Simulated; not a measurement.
# Metal contacts to MoSSe

The metal lies on the Se face of the Janus sheet. Weakly bound contacts alone; barriers by a rigid shift of the isolated sheet's PBE edges with the potential inside it.

Values marked by level come from PBE+D3(BJ) (plane waves to 420 eV, PAW); PBE (plane waves to 420 eV, PAW); r2SCAN (plane waves to 500 eV, PAW). Geometries and values that name no level are of the first. No spin–orbit coupling; the runs are not spin-polarised. A dipole correction is on.

```csv
metal,registry,strain of the metal against its free thin slab (%),spacing (Å),binding (meV/Å²),metal work function (eV),electron barrier (eV),hole barrier (eV)
(1) Al-slab,"parallel, no shift, started at 2.9 Å",+1.0,2.74,-45,4.06,0.44,1.23
(2) In-slab,"antiparallel, no shift, started at 2.9 Å",-2.8,2.93,-40,3.83,0.46,1.21
(3) In-slab,"antiparallel, shifted by (1/3,2/3), started at 2.9 Å",-2.8,3.04,-36,3.83,0.47,1.21
(4) In-slab,"parallel, no shift, started at 2.9 Å",-2.8,3.01,-37,3.82,0.46,1.22
(5) In-slab,"parallel, shifted by (1/3,2/3), started at 2.9 Å",-2.8,3.00,-38,3.83,0.46,1.21
(6) In-slab,"parallel, shifted by (2/3,1/3), started at 2.9 Å",-2.8,3.19,-35,3.82,0.29,1.38
```

In each row the two barriers add up to the isolated sheet's PBE gap, so on the same sheet a registry that lowers one raises the other.
